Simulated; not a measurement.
NaF: Na on a F site (antisite)

The reference is a 16-atom supercell of NaF in the rock salt structure (space group Fm-3m, No. 225; a = 4.595 Å) at its relaxed geometry.

Now apply this change: one F atom is replaced by Na, atoms relaxed at fixed cell, starting from a slightly rattled geometry.

All numbers come from r2SCAN (plane waves to 500 eV, PAW, no SOC). k-mesh 5×5×5 (Γ-centred); smearing 0.01 eV (Fermi–Dirac).

```json
[
 {"quantity": "pressure", "base": "0.0 GPa", "changed": "9.2 GPa", "shift": "+9.2 GPa"},
 {"quantity": "shift of the substituted atom off its lattice site, with the common drift of the other atoms taken out", "base": "–", "changed": "1.26 Å", "shift": "–"}
]
```

Final structure:

```
CELL_PARAMETERS angstrom
      0.00000     4.59450     4.59450
      4.59450     0.00000     4.59450
      4.59450     4.59450     0.00000
ATOMIC_POSITIONS crystal
  Na 0.22641 0.92484 0.92231
  F  0.98582 0.99957 0.50539
  F  0.98601 0.50703 0.99767
  F  0.98606 0.50698 0.50547
  F  0.45982 0.00505 0.00288
  F  0.45988 0.00504 0.52823
  F  0.45964 0.53044 0.00294
  F  0.51549 0.49520 0.49264
  Na 0.22546 0.25810 0.25630
  Na 0.23929 0.31177 0.72259
  Na 0.23866 0.72483 0.30967
  Na 0.23873 0.72472 0.72286
  Na 0.73837 0.25045 0.24844
  Na 0.73830 0.25051 0.75880
  Na 0.73855 0.76074 0.24841
  Na 0.74086 0.75285 0.75121
```

In so small a cell the defect repeats every few ångströms: this is an ordered compound, not a dilute defect. The starting moment on the substituted Na died away; a magnetic state of the defect was not ruled out. The defect cell is spin-polarised and ends with 0.0 μB.

The program is a code for electronic structure.
